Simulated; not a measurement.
# What 3 GPa does to Mn₃Sn

Base system: Mn3Sn (space group P6_3/mmc, No. 194; a = 5.3666 Å, c = 4.2455 Å; collinear ferromagnetic order, imposed as a model state).

Now apply this change: a hydrostatic pressure of 3 GPa.

Calculations: PBEsol/PAW, without spin-orbit coupling. Γ-centred 10×10×11 mesh, Fermi–Dirac width 0.05 eV.

```json
[
 {"quantity": "volume per atom", "base": "13.24 Å³", "changed": "13.02 Å³", "shift": "-0.22 Å³"},
 {"quantity": "density", "base": "8.89 g/cm³", "changed": "9.04 g/cm³", "shift": "+0.15 g/cm³"},
 {"quantity": "lattice parameter a", "base": "5.367 Å", "changed": "5.335 Å", "shift": "-0.032 Å"},
 {"quantity": "shortest interatomic distance", "base": "2.428 Å", "changed": "2.422 Å", "shift": "-0.006 Å"},
 {"quantity": "enthalpy H = E + PV relative to the base's energy", "base": "–", "changed": "+0.25 eV/atom", "shift": "–"},
 {"quantity": "band gap", "base": "zero", "changed": "zero", "shift": "–"},
 {"quantity": "magnetic state", "base": "ferromagnetic", "changed": "ferromagnetic", "shift": "–"},
 {"quantity": "largest site moment", "base": "1.6 μB", "changed": "1.6 μB", "shift": "0.0 μB"}
]
```

Real Mn₃Sn is a non-collinear antiferromagnet with larger moments and a larger cell. That order was not run, so these values describe only the ferromagnetic model state. Relaxations can't break the symmetry they start with, and stability was not tested.
